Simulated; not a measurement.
Adsorption energy and surface dipole of H on the unreconstructed (110) surface of CoAl (top plane Al + Co), one in a 2x2 cell, started at the site 'bridge Co-Co (span 2.9 Å)', worked from the runs' numbers; total energies count from the potentials' own zero.

All values below come from PBE (plane waves to 420 eV, PAW).

Slab: 33 atoms, 6.2 Å thick at the start under the adsorbate (thin: gaps and levels are the slab's own); k 5x4x1, smearing 0.1 eV, dipole-corrected; 16 atoms held, the rest relaxed; symmetry of the start imposed; no spin, no spin-orbit, no U, no dispersion correction.

```
quantity                                             value
-------------------------------------------  -------------
slab with the adsorbate                      -90641.572 eV
clean slab, same cell and mesh               -90624.972 eV
reference, ½ H2(g)                              -15.872 eV
area of the cell                                  46.01 Å²
shift of the top vacuum level on adsorption      -0.006 eV
```

Question: What is the adsorption energy against this reference?

Answer: E(slab + adsorbate) − E(slab) − E(reference) = -0.73 eV, so the adsorbate is more stable on the surface than in the reference, at a coverage of 2.17 a nm².
